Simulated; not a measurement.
Here is the system:

```
CELL_PARAMETERS angstrom
      7.63226     0.00000     0.00000
     -3.81613     6.60973     0.00000
      3.81613     2.20324     3.11586
ATOMIC_POSITIONS crystal
  Fe 0.50000 0.50000 0.00000
  Fe 0.00000 0.50000 0.00000
  Fe 0.50000 0.00000 0.00000
  Fe 0.00000 0.00000 0.00000
  S  0.50000 0.88538 0.38538
  S  0.50000 0.11462 0.61462
  S  0.00000 0.11462 0.38538
  S  0.00000 0.88538 0.61462
  S  0.72924 0.61462 0.38538
  S  0.27076 0.38538 0.61462
  S  0.77076 0.38538 0.84386
  S  0.22924 0.61462 0.15614
```

The cell is taken as given; by r2SCAN it stands under a pressure of 0.6 GPa.

Transport runs along the normal of the first two printed cell vectors, the (111) plane of the conventional cell.

The gap is the functional's own. No spin-orbit coupling. Mid-gap values are those at the computed energy nearest the middle.

Question: Predict the band gap and the smallest decay constant κ at mid-gap from the program with r2SCAN.

Answer: Gap 0.96 eV on a 10×10×10 mesh; κ = 0.207 1/Å, at the zone centre.
